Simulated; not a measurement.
The starting structures come from a database of crystals and need not be the phases stable at ambient conditions.

Evanescent states of Tl$_{2}$SiHgSe$_{4}$ (I-42m, not sure to be the ambient phase, 8 atoms a cell, 26.6 Å³ an atom) along the normal of (101)

All values below come from PBEsol (plane waves, PAW).

The gap is the functional's own, uncorrected, and κ follows it; spin-orbit coupling is left out.

Energies count from the valence-band top; κ is the least over a 6×6 mesh across the current.

```tsv
E (eV)	κ (1/Å)	where
0.03	0.080	off Γ
0.07	0.135	off Γ
0.12	0.153	off Γ
0.17	___	off Γ
0.23	___	off Γ
0.28	___	off Γ
0.33	___	off Γ
0.38	___	off Γ
0.42	___	off Γ
0.47	___	off Γ
0.53	___	off Γ
0.57	0.117	off Γ
0.62	0.089	off Γ
0.68	0.048	off Γ
```

**Question.** What belongs in the gaps?

**Answer.** 
- 0.17, κ (1/Å): 0.152
- 0.23, κ (1/Å): 0.150
- 0.28, κ (1/Å): 0.148
- 0.33, κ (1/Å): 0.145
- 0.38, κ (1/Å): 0.141
- 0.42, κ (1/Å): 0.138
- 0.47, κ (1/Å): 0.133
- 0.53, κ (1/Å): 0.128
